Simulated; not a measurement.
**CsPbBr3: response to strain**

The reference is CsPbBr3 in the cubic perovskite structure (space group Pm-3m, No. 221; a = 5.770 Å). Axes: x, y, z lie along the cube axes.

Strains are applied to the cell and any free atomic positions relax; under biaxial strain the out-of-plane vector relaxes too.

Calculations: LDA (plane waves to 420 eV, PAW, scalar-relativistic without spin-orbit coupling).

```json
[
 {"biaxial strain, plane normal [001], relaxed out of plane (%)": "0", "out-of-plane strain (%)": "0.00"},
 {"biaxial strain, plane normal [001], relaxed out of plane (%)": "0.6", "out-of-plane strain (%)": "-0.14"},
 {"biaxial strain, plane normal [001], relaxed out of plane (%)": "1.2", "out-of-plane strain (%)": "-0.27"},
 {"biaxial strain, plane normal [001], relaxed out of plane (%)": "1.8", "out-of-plane strain (%)": "-0.40"},
 {"biaxial strain, plane normal [001], relaxed out of plane (%)": "2.4", "out-of-plane strain (%)": "?"},
 {"biaxial strain, plane normal [001], relaxed out of plane (%)": "3", "out-of-plane strain (%)": "-0.65"}
]
```

Task: Fit ε⊥ = −νε + γε² (strains in %) to the rows shown and predict the withheld row.

Result: Least squares on the printed values gives ν = 0.23 (the biaxial Poisson response) and γ = 0.005 (largest residual 0.00 %); this predicts -0.53 %, and the run gives -0.53 %, in agreement.

Stability against distortions was not tested. Many cubic perovskites are stable only at high temperature; tilts and polar distortions were not tested. This is not the structure that CsPbBr3 has at room temperature and ambient pressure.

The program is a code for electronic structure.
